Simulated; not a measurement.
Thermal properties of zinc blende GaAs at 300 K from the quasi-harmonic free energy (plane waves, PAW), with LDA at three pressures. The first row is the reference, at zero pressure. Dynamical quadrupoles are not included, which affects long acoustic waves in this non-centrosymmetric crystal.

```csv
run,q mesh / k mesh,V (Å³/atom),α_L (10⁻⁶/K),bulk modulus B_T (GPa),γ,C_P (J/mol/K)
LDA,5×5×5 / 10×10×10,22.14,6.3,71.3,0.77,46.6
"LDA, pressure 15 GPa",5×5×5 / 10×10×10,19.05,(withheld),(withheld),0.11,45.0
"LDA, pressure 5 GPa",5×5×5 / 10×10×10,20.83,3.9,93.4,0.59,46.0
```

### Question
Some entries are withheld; supply them.

### Answer

- LDA, pressure 15 GPa, α_L (10⁻⁶/K): 0.5
- LDA, pressure 15 GPa, bulk modulus B_T (GPa): 132

No phase change or melting is allowed for: the numbers belong to this structure as given.

The program is a quantum-chemistry and plane-wave code.
